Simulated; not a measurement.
# CoGe: ↑↑↑↓↓↑↓↓ start, q = (0, 1/2, 1/2), 16 atoms

Take CoGe (space group C2/m, No. 12; a = 11.516 Å, b = 3.714 Å, c = 4.864 Å, α = 90.00°, β = 99.58°, γ = 90.00°; non-magnetic; a cell from a computed database, its experimental status unchecked) as the base.

The change: the moments start antiparallel in the pattern ↑↑↑↓↓↑↓↓ in a 16-atom cell (cell doubled with q = (0, 1/2, 1/2) in the reciprocal basis of the base), and the cell is relaxed again.

Calculations: PBEsol (plane waves to 420 eV, PAW, no spin-orbit coupling). Γ-centred 10×10×7 mesh, Fermi–Dirac width 0.05 eV, for the final run of the changed cell, which was reduced to the 8-atom primitive cell as no magnetic order was left.

The volume per atom stays 12.82 Å³ and the space group (of the atoms, moments ignored) remains C2/m (No. 12). The energy stays essentially unchanged (to 0.01 eV only: unlike meshes or grids) and the band gap stays zero.

Final structure:

```xyz
8
Lattice="5.7622 -1.8564 0.0000 5.7622 1.8564 0.0000 -0.8167 0.0000 4.7946" Properties=species:S:1:pos:R:3 pbc="T T T"
Co     0.0000     0.0000     0.0000
Co    -0.4083     0.0000     2.3973
Co     2.0071     0.0000     1.5675
Co     8.7007     0.0000     3.2271
Ge     1.4441     0.0000     3.9277
Ge     9.2637     0.0000     0.8669
Ge     4.3682     0.0000     3.4420
Ge     6.3395     0.0000     1.3526
```

Cost of the whole job for the changed cell (relaxation, final SCF and bands): around 120 core-minutes (rough).

No phonon test of stability was made. Starting moments died away, wholly or in part, for ↑↑↑↓↓↑↓↓ start, q = (0, 1/2, 1/2), 16 atoms and the base; another magnetic solution may exist. The final runs are not spin-polarised.

The program is an electronic-structure code.
